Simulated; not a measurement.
Defect: interstitial O in fcc Pt, neutral cell. The step: one O atom jumps by itself; the atom moves 1.97 Å along (0.50, 0.00, 0.00) of the unit cell; the moving atom starts with neighbours 4 Pt at 1.99 Å and ends with 4 Pt at 1.99 Å. DFT values are from the program (plane-wave PAW, 420 eV unless said) in a cell of 32 host sites, spin-restricted, static, with no finite-size correction. Sites that were not tried may lie lower. For the PBE band: the saddle point's order was not checked, and it lies on a symmetry element of the cell, where a band can be held.

```json
[
 {"Level": "CHGNet universal potential (has no charge state), its own band", "Forward barrier (eV)": "0.66", "Cost of the band or of the saddle's single point": "-"},
 {"Level": "PBE, a 3×3×3 k-point mesh shifted by half a step, band relaxed", "Forward barrier (eV)": "1.46", "Cost of the band or of the saddle's single point": "roughly 70 core-minutes"},
 {"Level": "PBE, a 5×5×5 k-point mesh shifted by half a step, same geometries", "Forward barrier (eV)": "1.46", "Cost of the band or of the saddle's single point": "very roughly 10 core-minutes"},
 {"Level": "r2SCAN at 500 eV, a 3×3×3 k-point mesh shifted by half a step, same geometries", "Forward barrier (eV)": "(withheld)", "Cost of the band or of the saddle's single point": "about 7 core-minutes (a rough figure)"}
]
```

### Question
Fill in the missing entries.

### Answer

- r2SCAN at 500 eV, a 3×3×3 k-point mesh shifted by half a step, same geometries, Forward barrier (eV): 1.65

The program is a first-principles code.
